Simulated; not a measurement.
How far PBE and PBEsol part for LiF, x(Na) = 0.75, 8 atoms, Pm-3m

Base system: LiF in the rock salt structure (space group Fm-3m, No. 225; a = 4.068 Å).

(Cell as relaxed with PBE.)

Levels (PAW): PBE (420 eV, spin-orbit coupling left out); PBEsol (420 eV, scalar-relativistic without spin-orbit coupling).

Each level relaxes its own structure.

```csv
base,PBE,PBEsol
volume per atom,8.42 Å³,8.05 Å³
lattice parameter a,4.068 Å,4.008 Å
band gap,8.83 eV,9.05 eV
```

Perturbation: a fraction x = 0.75 of the Li sites is given to Na, ordered in a cell of 8 atoms (symmetry Pm-3m). This symmetry fixes every atom's position, so only the cell length relaxes and the Li–F and Na–F distances stay equal. The mixing energy, taken against rock salt LiF and NaF, therefore holds no gain from F atoms moving towards Li.

```tsv
quantity	PBE	PBEsol
shift of the gap caused by the change	-2.40 eV	-2.50 eV
volume per atom	12.05 Å³	11.52 Å³
electron mass	0.61 mₑ (at Γ)	0.60 mₑ (at Γ)
band gap	6.43 eV	6.55 eV
mixing energy	+50 meV/atom	+51 meV/atom
```

PBE's shift of the gap caused by the change lies 0.10 eV above PBEsol's; PBE's volume per atom lies 0.53 Å³ above PBEsol's (4.6 %); PBE's band gap lies 0.12 eV below PBEsol's. Neither level is exact; PBEsol is the comparison here, not a measurement.

Each cell is one ordered arrangement of few atoms, which overstates ordering effects compared with a random alloy. Effective masses come from finite differences of ±0.01 Å⁻¹. Whether these cells are dynamically stable was not tested.
